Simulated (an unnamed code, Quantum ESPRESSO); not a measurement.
**Code comparison for ZnGe3 (Pm-3m, 4 atoms in the cell)**

Zone-centre phonon calculation. In both codes six of the twelve zone-centre modes are imaginary, so this cubic structure is dynamically unstable (a saddle point held by symmetry); the table compares only the highest real mode.

```xyz
4
Lattice="4.2224 0.0000 0.0000 0.0000 4.2224 0.0000 0.0000 0.0000 4.2224" Properties=species:S:1:pos:R:3 pbc="T T T"
Zn     0.0000     0.0000     0.0000
Ge     0.0000     2.1112     2.1112
Ge     2.1112     0.0000     2.1112
Ge     2.1112     2.1112     0.0000
```

Shared settings, as the unnamed code writes them: kpoints.mp_grid.grid = 10 10 10; scf.occupations.method = gaussian; scf.occupations.width = 0.136 eV. Potentials and cutoffs stand in the table.

```
code                                                             model  highest zone-centre frequency (cm⁻¹)  cutoff
----------------  ----------------------------------------------------  ------------------------------------  ------
Quantum ESPRESSO  LDA (PZ), PSlibrary ultrasoft (LDA) pseudopotentials                                    95   50 Ry
unnamed                            LDA (PW92), PAW files made with PBE                                    91  420 eV
```

The spread over the programs that give each value: highest zone-centre frequency within 4.0 cm⁻¹.

The same LDA comes in different parametrisations, which differ slightly.

The starting cell comes from a database of computed structures (which also holds hypothetical and non-ambient phases and stackings), without a prior relaxation at this level.

Keys are those of the unnamed code.
